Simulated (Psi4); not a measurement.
Psi4 1.11, TPSS/def2-svp: Ca(SH)(k2OAc)(NH3)2 (CC1[O][Ca](<-[NH3])(<-[NH3])([SH])<-[O]=1), 18 atoms. The geometry is a generated start, not checked to be a minimum at this level.

```yaml
task: energy
method: tpss
basis: def2-svp
memory: 3 GB
maxiter: 100
keys_of_the_molecule_block: symmetry c1
scf_type: df (default)
guess: auto, which took SAD (default)
scf_initial_accelerator: adiis (default)
e_convergence: 1e-06 (default)
d_convergence: 1e-06 (default)
dft_radial_points: 75 (default)
dft_spherical_points: 302 (default)
basis_functions: 176
grid_points: 384452
```

```xyz
18

Ca    -0.3026     0.5326    -0.4265
S     -1.7883     2.4177    -1.2996
H     -0.9384     2.8084    -2.2388
C     -0.8404    -1.5173     2.8778
C     -0.5310    -0.8041     1.5717
O      0.2355     0.1809     1.5937
O     -1.0610    -1.2134     0.5180
H     -1.2984    -2.4809     2.6759
H      0.0725    -1.6374     3.4542
H     -1.5309    -0.9001     3.4494
N      1.9464     1.7756    -0.5563
H      2.3119     1.4501     0.3350
H      1.6541     2.7401    -0.4245
H      2.6995     1.7637    -1.2388
N     -0.0829    -1.0673    -2.4175
H     -0.4930    -1.8120    -1.8573
H      0.7240    -1.4434    -2.9072
H     -0.7771    -0.7932    -3.1089
```

One run each on 2 threads. Values of diis_max_vecs tried: 3, 6, 10 (default), 20.

Question: Which value of diis_max_vecs needs the fewest SCF iterations, and what happens away from it?

Answer: Fewest SCF iterations, within one of each other: 6 with 10, 10 (default) with 10, 20 with 10. The count rises to 24 at 3. All converge to one solution.

```json
[
 {"diis_max_vecs": "3", "SCF iterations": "24", "end": "same solution"},
 {"diis_max_vecs": "6", "SCF iterations": "10", "end": "same solution"},
 {"diis_max_vecs": "10 (default)", "SCF iterations": "10", "end": "same solution"},
 {"diis_max_vecs": "20", "SCF iterations": "10", "end": "same solution"}
]
```
